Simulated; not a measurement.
A self-consistent single point of a (001) slab of PbTe (cut from a parent of space group no. 225; 8 atoms in the cell) with the unnamed code.

Level of theory: PBE (plane waves, PAW; the unnamed code).

```xyz
8
Lattice="4.5542 0.0000 0.0000 -4.5542 4.5542 0.0000 0.0000 0.0000 23.6609" Properties=species:S:1:pos:R:3 pbc="T T T"
Pb     0.0000     0.0000    10.2203
Pb    -2.2771     2.2771     7.0000
Pb     0.0000     0.0000    16.6609
Pb    -2.2771     2.2771    13.4406
Te    -2.2771     2.2771    10.2203
Te     0.0000     0.0000     7.0000
Te    -2.2771     2.2771    16.6609
Te     0.0000     0.0000    13.4406
```

Reference input (self-consistent single point, DFT, PBE, plane waves, default PAW files): basis.ecutwfc = 30.9 Ry; kpoints.mp_grid.grid = 4 4 1; hamiltonian.xc = pbe; hamiltonian.pseudopotentials = {kind: paw} (the program's default PAW files); scf.occupations.method = fermi_dirac; scf.occupations.width = 0.0037 Ry. This run's input differs from it in these lines:

Unnamed-code input:
```diff
@@ -18,3 +18,3 @@
 kpoints:
-  mp_grid: { grid: [4, 4, 1] }
+  mp_grid: { grid: [3, 3, 1] }
 hamiltonian:
```

The program printed (abridged):

```
SCF iter   1: F=—  HF=-75548.335589 eV  |F-HF|=—  |Δ(HF+E_count)|=         —  Δρ=1.15e-3  dr2=3.27e-2  ethr=1.77e-3  ⟨swp⟩=9.3  Hψ=989  notcnv=0  defer=2
all-band conjugate gradients solve this SCF's bands
preconditioner: auto → Resta (q_TF=auto, 2.157 Å⁻¹)
SCF iter   2: F=—  HF=-75548.334157 eV  |F-HF|=—  |Δ(HF+E_count)|=   1.43e-3  Δρ=7.92e-4  dr2=3.04e-2  ethr=2.73e-5  ⟨swp⟩=3.7  Hψ=418  notcnv=0  defer=11
   [... lines left out ...]
SCF iter   5: F=—  HF=-75548.331024 eV  |F-HF|=—  |Δ(HF+E_count)|=   2.31e-5  Δρ=6.61e-5  dr2=3.96e-5  ethr=1.93e-7  ⟨swp⟩=2.3  Hψ=291  notcnv=0  defer=11
SCF iter   6: F=—  HF=-75548.331079 eV  |F-HF|=—  |Δ(HF+E_count)|=   5.52e-5  Δρ=1.19e-5  dr2=1.33e-6  ethr=3.30e-8  ⟨swp⟩=2.3  Hψ=365  notcnv=0  defer=10
SCF iter   7: F=—  HF=-75548.331080 eV  |F-HF|=—  |Δ(HF+E_count)|=   5.63e-7  Δρ=5.16e-6  dr2=3.23e-7  ethr=1.11e-9  ⟨swp⟩=2.0  Hψ=384  notcnv=0  defer=10
SCF iter   8: F=-75548.331080 eV  HF=-75548.331080 eV  |F-HF|=3.66e-8  |Δ(HF+E_count)|=   3.95e-8  Δρ=1.80e-6  dr2=4.51e-8  ethr=8.33e-11  ⟨swp⟩=14.0  Hψ=1090  notcnv=0
SCF 1 converged in 8 iterations: F = -75548.331080 eV  dr2 = 4.51e-8
Free energy (F): -75548.331080 eV
Internal energy: -75548.331073 eV  (E = F + TS)
E sigma→0 (E₀):  -75548.331077 eV
Entropy (-TS):   -0.000007 eV (-0.001 meV/atom)
Fermi energy:    3.220758 eV
--- Forces (eV/Å), atoms counted from 1 ---
  atom   1  Pb     0.00000000     0.00000000    -0.36355643
  atom   2  Pb     0.00000000     0.00000000     0.25859812
  atom   3  Pb     0.00000000     0.00000000    -0.25859812
  atom   4  Pb     0.00000000     0.00000000     0.36355643
  atom   5  Te     0.00000000     0.00000000    -0.30960511
  atom   6  Te     0.00000000     0.00000000    -0.19997658
  atom   7  Te     0.00000000     0.00000000     0.19997658
  atom   8  Te     0.00000000     0.00000000     0.30960511
--- Stress (GPa, compression-positive) ---
        0.883187       0.000000       0.000000
        0.000000       0.883187       0.000000
        0.000000       0.000000       0.522805
  P = ⅓ Tr σ = 0.7631 GPa (7.631 kbar)
  The stress holds the Pulay correction. Without it, at fixed plane waves, as pw.x and ABINIT print it: P = 0.7508 GPa
```

The run converged in 8 iterations. Against the reference run the free energy goes down by 26.1 meV/atom, the largest force hardly changes (0.363 to 0.364 eV/Å), but that on the outermost Te atoms goes from 0.037 to 0.200 eV/Å, so the forces are not converged in the mesh either, and the gap on the mesh goes from 1.166 to 1.216 eV.

The starting cell has typed, rounded lattice constants, without a prior relaxation at this level. The slab is cut from that crystal, and its faces are unrelaxed. Its lattice was rescaled by up to half a per cent. Spin-orbit coupling is off. Spin polarisation is off, though cut faces can carry moments; a gap of a slab can lie between surface states. Another mesh or the band path of this cell gives a smaller gap, so this value is not converged in the mesh.
